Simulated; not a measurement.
Base system: CoGe (space group C2/m, No. 12; non-magnetic; a cell from a computed database, its experimental status unchecked).

```xyz
8
Lattice="5.7582 -1.8571 0.0000 5.7582 1.8571 0.0000 -0.8097 0.0000 4.7962" Properties=species:S:1:pos:R:3 pbc="T T T"
Co     0.0000     0.0000     0.0000
Co    -0.4049     0.0000     2.3981
Co     8.6990     0.0000     3.2277
Co     2.0077     0.0000     1.5686
Ge     9.2578     0.0000     0.8676
Ge     1.4489     0.0000     3.9286
Ge     6.3316     0.0000     1.3503
Ge     4.3751     0.0000     3.4460
```

Cartesian axes are those of the cell as printed.

Level of theory: PBEsol, PAW, 420 eV (no SOC).

The change: the cell is scaled by 0.9898 in all directions; the atoms relax in the strained cell.

**Question.** Predict the stress tensor and what it implies for the stiffness.

**Answer.** Stress of the strained cell less that of the base (GPa, compression positive):
```
    5.1     0.0    -0.6
    0.0     6.2     0.0
   -0.6     0.0     6.2
```

Then B = −ΔP/(ΔV/V₀) with ΔV/V₀ = -0.0303 gives secant stiffness values (nonlinear terms included at this strain): B (at held cell shape, above the free-shape value) ≈ 194 GPa.

As a check, the harmonic strain energy −½ V₀ Δσ:ε is 7.2 meV/atom; the computed energy rise is 6.9 meV/atom.

No phonon test of stability was made. Seeded moments were not kept for the base. The final runs are not spin-polarised.
